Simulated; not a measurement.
**Nb: point defects**

Base system: a 12-atom supercell of Nb in the bcc (W type) structure (space group Im-3m, No. 229; a = 3.310 Å) at its relaxed geometry.

One neutral defect a cell, atoms relaxed at fixed cell.

All numbers come from PBE (PAW, spin-orbit coupling left out).

```csv
change,largest displacement of a host atom from its site in the perfect cell,pressure
perfect supercell,–,0.2 GPa
Ta on a Nb site (arrangement B),0.02 Å,0.4 GPa
Mo on a Nb site (arrangement B),0.05 Å,-2.0 GPa
"Mo on a Nb site, symmetric start (arrangement A)",0.06 Å,-2.0 GPa
"Ta on a Nb site, symmetric start (arrangement C)",0.02 Å,0.4 GPa
Ta on a Nb site (arrangement A),0.02 Å,0.4 GPa
```

In so small a cell the defect repeats every few ångströms: this is an ordered compound, not a dilute defect. Defects with a symmetric start kept the site's symmetry and may sit on a saddle; the others started slightly shaken. All final runs are without spin polarisation. An odd electron count without spin: Nb11Mo.
